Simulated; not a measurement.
# Energy of GePt (space group No. 59) less that of GePt (space group No. 62), by level of theory

The No. 59 phase is a hypothetical cell, relaxed from an FeB-type start; the No. 62 phase was relaxed from an MnP-type start. No measured value is used here.

| level (code) | value (meV/atom) |
|---|---|
| PBE | 160 |
| PBEsol | 161 |
| PBE-D3(BJ) | [?] |

### Question
What belongs in the gaps?

### Answer

- PBE-D3(BJ), value (meV/atom): 148

Density-functional levels without +SOC have no spin–orbit coupling. Each level is taken at its own relaxed cell. The program's density-functional and Hartree–Fock values are scalar-relativistic unless marked +SOC, with PAW data made under PBE.
